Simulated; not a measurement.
## Ti_Zr (monoclinic ZrO2 host)

Method: PBE, PAW (plane waves to 420 eV). Cell: 96 sites, 2×2×2; final energies on a 2×2×2 shifted mesh. Site at the start: the Zr site. Charged cells carry a point-charge image correction with potential alignment at far atoms. Dielectric constants: PBE linear response of the host. These values are not converged in cell size to better than tenths of an eV.  Spin–orbit coupling is left out, and no Hubbard U is applied to the open shells. Each state is the lowest found from its start.

Formation energies E_f are given with the Fermi level at the valence-band maximum. Chemical conditions: O-rich (Δμ(Zr) = -10.26 eV, Δμ(Ti) = -9.15 eV, bounded by anatase TiO2; only phases computed here count, gases as isolated molecules at 0 K); Zr-rich (Δμ(Zr) = 0.00 eV, Δμ(Ti) = -0.15 eV, bounded by Ti3O (P-31c); only phases computed here count, gases as isolated molecules at 0 K). Reference phases: Ti: hcp Ti, Zr: hcp Zr.

```tsv
charge	moment (μB)	point group	largest move off a lattice site (Å)	image correction with alignment (eV)	E_f, O-rich (eV)	E_f, Zr-rich (eV)
+1†	1.0	–	0.13	-0.08	–	–
0	not spin-polarised	C1	0.13	0.00	0.50	1.76
−1	1.0	C1	0.06	0.16	3.63	4.90
```

† Not settled in this cell, so no level is given: charge +1: carriers not clearly localised, level within 0.1 eV of a band edge or past it.

Point groups are those of the whole cell at tolerances of 0.03 and 0.1 Å ("near" where only the looser one holds); none is given for unsettled states.

Transition levels above the valence-band maximum: ε(0/−1) = 3.14 eV. With a charge missing or unsettled, these needn't be thermodynamic levels.

Flagged in the runs: a host whose relaxation on this sampling wasn't shown to rest, a strain field that reaches the edge of the cell.

All states together cost around 5 core-hours (rough).
